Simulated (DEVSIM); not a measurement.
Structure: TiN/AlN/n-Si capacitor, at 300 K.

```tsv
layer (left to right)	material	thickness (nm)	Nd (cm⁻³)
1	AlN	3.00	-
2	Si	10000	3.3e15
```

Metal gate on the left, work function 4.7 eV. Fixed charge at the semiconductor interface 1.1e12 cm⁻² (in units of +e); interface traps 3e11 cm⁻² eV⁻¹, uniform in energy, neutral level at 0.5 of the gap above the valence band.

This is a model device: material constants are rounded textbook-type values typed into the input, and sizes, dopings and lifetimes were drawn at random. Values at 300 K.

```
parameter      AlN       Si
-------------  ---  -------
gap (eV)       6.1    1.124
affinity (eV)  1.9     4.05
permittivity   8.5     11.7
Nc (cm⁻³)        -  2.86e19
Nv (cm⁻³)        -   3.1e19
```

Simulated with DEVSIM: 1D Poisson equation in equilibrium, Boltzmann statistics, complete ionisation; no quantum confinement or tunnelling. Metal contacts follow the ideal Schottky-Mott rule: no Fermi-level pinning, no interface dipoles.

Q: Give the band bending (positive: bands bend down) and minority sheet density.

A: 
```json
[
 {"Vg (V)": "-0.7", "ψs (V)": "-0.876", "minority carriers (cm⁻²)": "2.3e12"},
 {"Vg (V)": "-0.4", "ψs (V)": "-0.724", "minority carriers (cm⁻²)": "4.5e10"},
 {"Vg (V)": "-0.1", "ψs (V)": "-0.435", "minority carriers (cm⁻²)": "< 1e8"},
 {"Vg (V)": "0.2", "ψs (V)": "-0.144", "minority carriers (cm⁻²)": "< 1e8"},
 {"Vg (V)": "0.5", "ψs (V)": "0.123", "minority carriers (cm⁻²)": "< 1e8"}
]
```
